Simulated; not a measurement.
Take CaCl$_{2}$ (space group Pnnm, No. 58; a = 6.197 Å, b = 6.420 Å, c = 4.125 Å) as the base. Axes: x, y, z lie along a, b, c of the conventional cell.

Now apply this change: tensile biaxial strain of 1.92 % in the plane normal to [001], as in epitaxy on a mismatched substrate; the out-of-plane cell vector and the atoms relax.

Levels (PAW): PBEsol (420 eV, no SOC); r2SCAN (500 eV, spin-orbit coupling left out); HSE06 (420 eV, no spin-orbit coupling).

One geometry, relaxed with PBEsol, under each level:

```tsv
level	band gap	lowest conduction level above the VBM at special points	pressure
PBEsol	5.23 eV	Γ 5.23 eV; S 5.51 eV; T 5.51 eV; Y 5.66 eV	-0.50 GPa
r2SCAN	5.93 eV	Γ 5.93 eV; S 6.21 eV; T 6.21 eV; Y 6.35 eV	0.46 GPa
HSE06	…	…	–
```

Task: Give the withheld HSE06 results.

Result: 
- HSE06, band gap: 6.93 eV
- HSE06, lowest conduction level above the VBM at special points: Γ 6.93 eV; S 7.28 eV; T 7.25 eV

Single points use the geometry relaxed with PBEsol. Their cutoffs differ, which shifts pressures a little. No phonon test of stability was made.
